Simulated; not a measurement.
Model: beta-cristobalite SiO2(111) with single silanols, 2x2 cell, lowest Si atoms H-capped and held; cell 10.3 x 10.3 Å at 60°; in-plane lattice constant set by hand; about 7 Å thick over its heavy atoms, 24 atoms held. All values below come from PBE-D3(BJ) (plane waves to 420 eV, PAW). Sampling: 1x1x1 k points. The slab states were run without spin polarisation. Results hold for this slab, coverage and mesh. All energies are electronic energies at 0 K, without vibrations. Relaxed states are local minima reached from one prepared geometry each.

One NH3 a cell is brought to beta-cristobalite SiO2(111) with single silanols. Relaxed result near the molecule:

```
atom    x (Å)  y (Å)   z (Å)
------  -----  -----  ------
Si(12)  7.416  4.551   7.643
O(29)   5.950  5.240   7.480
O(48)   4.894  8.559   9.171
H(49)   5.107  9.237   9.829
O(50)   7.603  4.241   9.252
H(51)   7.493  3.317   9.518
O(52)   2.568  4.171   9.222
H(53)   3.310  4.698   9.685
N(b0)   4.574  5.570  10.377
H(b1)   5.482  5.176  10.112
H(b2)   4.575  6.542  10.049
H(b3)   4.542  5.596  11.397
```

**Question.** What is the adsorption energy against the free NH3 and the slab before, and how much of it is dispersion?

**Answer.** -0.70 eV (negative: bound); the D3 term gives -0.16 eV of it. Hydrogen-bond contacts: N(b0)...H(53) 1.68 Å, H(b2)...O(48) 2.22 Å (weak).

The cristobalite slab is an idealised model of a hydroxylated silica surface, not a relaxed bulk phase. This adsorbed start lies 0.07 eV over the lowest one found with the same atoms.
